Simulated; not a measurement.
BAs: response to strain

Consider BAs in the zinc blende structure (space group F-43m, No. 216; a = 4.784 Å).

Strains are applied to the cell and any free atomic positions relax.

Level of theory: r2SCAN (plane waves to 500 eV, PAW, no spin-orbit coupling).

Candidates:
(a) isotropic strain −2.00 %
(b) isotropic strain −1.50 %
(c) isotropic strain −2.50 %
(d) isotropic strain −3.00 %
(e) isotropic strain −1.00 %

Notes on the quantities. energy relative to the base: free energy F.

Q: Order them by energy relative to the base, highest first.

A: (d) isotropic strain −3.00 % (+53 meV/atom), (c) isotropic strain −2.50 % (+37 meV/atom), (a) isotropic strain −2.00 % (+23 meV/atom), (b) isotropic strain −1.50 % (+13 meV/atom), (e) isotropic strain −1.00 % (+5.6 meV/atom)

Stability against distortions was not tested.

The program is a first-principles code.
